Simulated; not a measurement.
**Response to strain in CuI**

The reference is CuI in the zinc blende structure (space group F-43m, No. 216).

```
CuI
1.0
    0.00000     2.96966     2.96966
    2.96966     0.00000     2.96966
    2.96966     2.96966     0.00000
Cu I
1 1
Cartesian
  0.00000   0.00000   0.00000
  1.48483   1.48483   1.48483
```

Strains are applied to the cell and any free atomic positions relax.

Calculations: unnamed code, PBEsol, PAW, cutoff 420 eV, without spin-orbit coupling.

Notes on the quantities. hole mass: degenerate bands, along [100].

```tsv
case	shortest interatomic distance	band gap	pressure	hole mass
base	2.572 Å	1.17 eV	0.00 GPa	0.20, 0.64, 0.64 mₑ (at Γ)
isotropic strain −3.00 %	2.495 Å	1.45 eV	5.72 GPa	0.20, 0.53, 0.53 mₑ (at Γ)
isotropic strain −2.50 %	2.508 Å	1.40 eV	?	0.20, 0.54, 0.54 mₑ (at Γ)
isotropic strain −1.50 %	2.533 Å	1.31 eV	2.52 GPa	0.20, 0.58, 0.58 mₑ (at Γ)
isotropic strain −0.50 %	2.559 Å	1.22 eV	0.77 GPa	0.20, 0.62, 0.62 mₑ (at Γ)
isotropic strain +0.50 %	2.585 Å	1.13 eV	-0.71 GPa	0.20, 0.66, 0.66 mₑ (at Γ)
isotropic strain +1.00 %	2.598 Å	1.09 eV	-1.36 GPa	0.20, 0.68, 0.68 mₑ (at Γ)
isotropic strain +2.00 %	2.623 Å	1.01 eV	?	0.20, 0.72, 0.72 mₑ (at Γ)
isotropic strain +2.50 %	2.636 Å	0.98 eV	-3.01 GPa	?
isotropic strain +3.00 %	2.649 Å	0.94 eV	-3.47 GPa	0.19, 0.76, 0.76 mₑ (at Γ)
```

### Question
Complete the table.

### Answer

- isotropic strain −2.50 %, pressure: 4.57 GPa
- isotropic strain +2.00 %, pressure: -2.51 GPa
- isotropic strain +2.50 %, hole mass: 0.20, 0.74, 0.74 mₑ (at Γ)

With I present, leaving out spin-orbit coupling can change the band edges. Effective masses come from finite differences of ±0.01 Å⁻¹. No phonon test of stability was made. The final runs are not spin-polarised.
